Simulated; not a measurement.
System: antifluorite Rb2S. Method: G0W0@HSE06 (plane waves, hard PAW, contour deformation, complete-basis limit).

Numerical settings: largest k mesh 6×6×6 (not extrapolated in the mesh).

Cell (measured lattice):

```
Rb2S
1.0
    0.00000     3.82490     3.82490
    3.82490     0.00000     3.82490
    3.82490     3.82490     0.00000
Rb S
2 1
Direct
  0.25000   0.25000   0.25000
  0.75000   0.75000   0.75000
  0.00000   0.00000   0.00000
```

Q: Predict the band gap.

A: 
- band gap = 4.21 eV

Note: GW on a hybrid start was not checked against another program; cell and atoms aren't relaxed at this level; the gap holds a correction of +0.20 eV to the complete basis.

Spin–orbit coupling is not included.

Static lattice: no zero-point or thermal effects.

The program is a quantum-chemistry and plane-wave code.
